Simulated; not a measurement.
## NH3 on the 1x1 (110) surface of 3C silicon carbide (cut with top plane C + Si), one in a 2x2 cell, started at the site 'over C at depth 1.5 Å'

Host crystal: 3C silicon carbide, with a band gap (PBE, scalar-relativistic without spin-orbit coupling).

The numbers are results of PBE (plane waves to 420 eV, PAW), not measurements.

Model: 52-atom slab, 7.7 Å thick at the start under the adsorbate (thin: gaps and levels are the slab's own), 3x3x1 mesh, Fermi-Dirac 0.01 eV, dipole correction, 24 atoms held, the rest relaxed; no symmetry held; no spin, no spin-orbit, no U, no dispersion correction. At the end it is bonded to Si. In PBE it is, or lies within 0.03 eV of, the lowest of the starts that converged.

```yaml
adsorption energy against NH3(g): -1.90 eV
change_of_the_step_from_the_bottom_to_the_top_vacuum_level_against_the_clean_slab: -1.47 eV
energy_released_by_relaxation: 1.13 eV
height of the binding atom over the mean of the host atoms within 0.3 Å of the top one: 1.489 Å
nearest_host_atoms_of_the_binding_atom: Si at 1.90 Å, C at 2.92 Å, C at 3.00 Å
largest_move_of_a_host_atom: 0.20 Å
cost: about 15 core-minutes (a rough figure)
```

A negative adsorption energy means that the adsorbate is more stable on the surface than in its reference.
